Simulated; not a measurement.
**TiSi2, response to strain**

The reference is TiSi2 (space group Fddd, No. 70; a = 4.8062 Å, b = 8.2647 Å, c = 8.5654 Å). Axes: x, y, z lie along a, b, c of the conventional cell.

Strains are applied to the cell and any free atomic positions relax.

Levels (PAW): PBE (420 eV, no SOC); PBEsol (420 eV, no SOC).

The base cell above is that of PBE; each level relaxes its own structures.

Notes on the quantities. energy relative to the base: free energy F.

```tsv
case	energy relative to the base, PBE	energy relative to the base, PBEsol
tensor shear ε_xy = −1.95 %	+7.8 meV/atom	+8.2 meV/atom
tensor shear ε_xz = −0.97 %	+1.7 meV/atom	+1.8 meV/atom
strain tensor (xx, yy, zz, yz, xz, xy) = (+0.02, +1.02, +0.57, +0.17, +2.14, +1.25) %	+13 meV/atom	+14 meV/atom
```

The two levels differ by at most about 0.5 meV/atom. They put the cases in the same order.

Without a gap, meshes like the base's 13×13×13 leave anisotropic stresses uncertain by several tenths of a GPa, and small strain energies with them. Stability against distortions was not tested. The final runs are not spin-polarised.
